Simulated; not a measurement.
**Pressure series in ZnCu2SnS4**

The reference is ZnCu2SnS4 (space group I-4, No. 82; a = 5.414 Å, c = 10.822 Å).

Cell and atoms are relaxed at each pressure.

Computed with r2SCAN, PAW, 500 eV (no spin-orbit coupling).

```json
[
 {"pressure (GPa)": "0", "band gap (eV)": "0.47"},
 {"pressure (GPa)": "0.3", "band gap (eV)": "0.49"},
 {"pressure (GPa)": "0.7", "band gap (eV)": "0.50"},
 {"pressure (GPa)": "1.5", "band gap (eV)": "?"},
 {"pressure (GPa)": "3", "band gap (eV)": "0.58"},
 {"pressure (GPa)": "5", "band gap (eV)": "0.65"}
]
```

Problem. Fit E_g = E₀ + αP + βP² to the rows shown and predict the withheld row.

Solution. Least squares on the printed values gives E₀ = 0.47 eV, α = 36.6 meV/GPa, β = -0.31 meV/GPa² (largest residual 0.00 eV); this predicts 0.53 eV, and the run gives 0.53 eV, in agreement.

Load acts through the strain it causes; cell and atoms are relaxed under it. Whether these cells are dynamically stable was not tested. No other phases were tried under pressure. All final runs are without spin polarisation.
